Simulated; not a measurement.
Here is the system:

```
BP
1.0
    0.00808     2.26714     2.26714
    2.26714     0.00808     2.26714
    2.26714     2.26714     0.00808
B P
1 1
Direct
  0.00016   0.00016   0.00016
  0.24984   0.24984   0.24984
```

All values below come from PBEsol with spin-orbit coupling, rigid bands (plane waves, PAW). Condition of this run: uniaxial stress along [111] of -2 GPa (compression positive) (the target of the relaxation). Cell: cell and atoms relaxed with PBEsol, then loaded as said.

**Question.** What conductivity effective mass do dilute holes have at 300 K, taken from the conductivity averaged over directions?

**Answer.** 0.41 mₑ. This is an average: under this load holes are heavier along [111] than across it.

**Question.** Predict the dilute electrons' conductivity mass (n e² τ/σ) at 300 K, with σ averaged over directions.

**Answer.** 0.33 mₑ.

**Question.** And the band gap?

**Answer.** 1.09 eV at this level; semilocal functionals usually fall short of the measured gap.

Rigid bands, one relaxation time for all states, no polarons.
